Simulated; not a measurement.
## Al on the Si site + C vacancy in 6H silicon carbide

All values below come from PBE, PAW (plane waves to 420 eV). A supercell of 144 sites (3×2×1 repeats of a cell of 24 atoms) was used; the energies come from a 2×2×1 shifted sampling of its zone. Sites at the start: the Si(k) site; C(h) 1.89 Å away. Finite-size correction: monopole term and site-potential alignment. Dielectric constants: PBE linear response of the host. Host gap at this level: 2.01 eV. A cell of this size leaves errors of a few tenths of an eV. Levels are measured in PBE's own, too narrow, gap. Spin–orbit coupling is left out. Each state is the lowest found from its start.

Formation energies E_f are given with the Fermi level at the valence-band maximum. Chemical conditions: C-rich (Δμ(C) = 0.00 eV, Δμ(Si) = -0.41 eV, Δμ(Al) = -0.16 eV, bounded by Al4C3 (R-3m); only phases computed here count, gases as isolated molecules at 0 K). Reference phases: Al: fcc Al, C: graphite, Si: silicon.

The name describes the start; the neighbours show where the atoms ended.

Charges with a result: +2, +1, 0. Others weren't obtained, and one of them could lie lower, also by skipping a charge.

```json
[
 {"charge": "+2*", "moment (μB)": "quenched", "largest move off a lattice site (Å)": "0.09", "neighbours of the last Al atom of the defect at the end (Å)": "C 1.95, C 1.95, C 1.96", "image correction with alignment (eV)": "–", "E_f, C-rich (eV)": "–"},
 {"charge": "+1", "moment (μB)": "not spin-polarised", "largest move off a lattice site (Å)": "0.10", "neighbours of the last Al atom of the defect at the end (Å)": "C 1.95, C 1.95, C 1.96", "image correction with alignment (eV)": "0.06", "E_f, C-rich (eV)": "2.13"},
 {"charge": "0", "moment (μB)": "1.0", "largest move off a lattice site (Å)": "0.09", "neighbours of the last Al atom of the defect at the end (Å)": "C 1.97, C 1.97, C 1.99", "image correction with alignment (eV)": "0.00", "E_f, C-rich (eV)": "3.52"}
]
```

* At this level the carrier isn't localised at the defect: at charge +2 holes occupy the valence band. Such a state is shallow or no state of the defect, and this cell gives it no level.

Starting moments that weren't kept: charge +2 began with 1 μB and ended with 0.0.

Transition levels above the valence-band maximum: ε(+1/0) = 1.39 eV. On the lower envelope of the bound states, inside the gap: (+1/0) at 1.39 eV.

Flagged in the runs: a doubtful potential alignment, a host whose relaxation on this sampling wasn't shown to rest.

All states together cost very roughly 110 core-minutes.
